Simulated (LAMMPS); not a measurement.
Symmetric tilt boundaries about [1-10] in Pt (fcc) at 0 K, each the lowest of many starting structures.

All values are model results, not measurements: classical force field (static), pair style eam, the elements' _u3.eam files (universal-3 set of Foiles, Baskes and Daw), run in LAMMPS.

```json
[
 {"rotation (°)": "20.1", "energy": "0.635 J/m²", "Σ": "33", "excess volume": "0.10 Å", "plane": "(118)"},
 {"rotation (°)": "22.8", "energy": "0.661 J/m²", "Σ": "51", "excess volume": "0.10 Å", "plane": "(117)"},
 {"rotation (°)": "26.5", "energy": "0.726 J/m²", "Σ": "19", "excess volume": "0.11 Å", "plane": "(116)"},
 {"rotation (°)": "31.6", "energy": "0.741 J/m²", "Σ": "27", "excess volume": "0.10 Å", "plane": "(115)"},
 {"rotation (°)": "33.7", "energy": "0.699 J/m²", "Σ": "107", "excess volume": "0.11 Å", "plane": "(3 3 14)"},
 {"rotation (°)": "46", "energy": "0.418 J/m²", "Σ": "59", "excess volume": "0.17 Å", "plane": "(3 3 10)"},
 {"rotation (°)": "50.5", "energy": "0.329 J/m²", "Σ": "11", "excess volume": "0.09 Å", "plane": "(113)"},
 {"rotation (°)": "83", "energy": "0.618 J/m²", "Σ": "57", "excess volume": "0.00 Å", "plane": "(558)"},
 {"rotation (°)": "86.6", "energy": "0.605 J/m²", "Σ": "17", "excess volume": "-0.01 Å", "plane": "(223)"},
 {"rotation (°)": "99.4", "energy": "0.355 J/m²", "Σ": "43", "excess volume": "-0.07 Å", "plane": "(556)"},
 {"rotation (°)": "109", "energy": "0.007 J/m²", "Σ": "3", "excess volume": "0.01 Å", "plane": "(111)"},
 {"rotation (°)": "116", "energy": "0.181 J/m²", "Σ": "113", "excess volume": "0.22 Å", "plane": "(998)"},
 {"rotation (°)": "121", "energy": "0.525 J/m²", "Σ": "33", "excess volume": "0.15 Å", "plane": "(554)"},
 {"rotation (°)": "136", "energy": "0.840 J/m²", "Σ": "57", "excess volume": "0.13 Å", "plane": "(774)"},
 {"rotation (°)": "141", "energy": "0.780 J/m²", "Σ": "9", "excess volume": "0.14 Å", "plane": "(221)"},
 {"rotation (°)": "148", "energy": "0.886 J/m²", "Σ": "27", "excess volume": "0.13 Å", "plane": "(552)"},
 {"rotation (°)": "153", "energy": "0.856 J/m²", "Σ": "19", "excess volume": "0.15 Å", "plane": "(331)"},
 {"rotation (°)": "157", "energy": "0.854 J/m²", "Σ": "51", "excess volume": "0.14 Å", "plane": "(772)"},
 {"rotation (°)": "164", "energy": "0.738 J/m²", "Σ": "51", "excess volume": "0.05 Å", "plane": "(551)"}
]
```

Caution (rows 22.8; 31.6; 33.7; 46; 99.4; 141): the lowest energy was reached by under three starts, so a lower structure may have been missed.
